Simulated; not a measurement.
# HCl on the (0001) surface of alpha quartz (every outer O closed by H; a constructed slab, bottom: O), one in a cell of 22 Å², started at the site 'top O'

Host crystal: alpha quartz, with a band gap (PBE, scalar-relativistic without spin-orbit coupling).

Computed with PBE with D3(BJ) dispersion (plane waves to 420 eV, PAW).

Model: 23-atom slab, 9.4 Å thick at the start with caps and adatoms under the adsorbate (thin: gaps and levels are the slab's own), 5x5x1 mesh, Fermi-Dirac 0.01 eV, dipole correction, 10 atoms held, the rest relaxed; no symmetry held; no spin, no spin-orbit, no U. At the end no host atom lies within bonding distance. In D3-corrected PBE it is, or lies within 0.03 eV of, the lowest of the starts that converged.

```
Quantity                                                                                                                                                           Value
--------------------------------------------------------------------------------------  --------------------------------------------------------------------------------
adsorption energy against HCl(g)                                                                                                                                -0.44 eV
gap of the slab on its k-mesh                                                                                                                                    5.23 eV
highest filled level below the top vacuum level                                                                                                                  8.36 eV
change of the step from the bottom to the top vacuum level, against the clean slab                                                                               0.81 eV
energy released by relaxation                                                                                                                                    0.73 eV
height of the binding atom over the mean of the host atoms within 0.3 Å of the top one                                                                           1.580 Å
nearest host atoms of the binding atom                                                                                             H at 2.05 Å, O at 2.94 Å, O at 3.04 Å
largest move of a host atom                                                                                                                                       0.84 Å
caution                                                                                 the clean host was not checked against rearrangement in a larger or rattled cell
note                                                                                                     in the relaxation the adsorbate left its starting site by 1.7 Å
cost                                                                                                                                             roughly 25 core-minutes
```

A negative adsorption energy means that the adsorbate is more stable on the surface than in its reference.
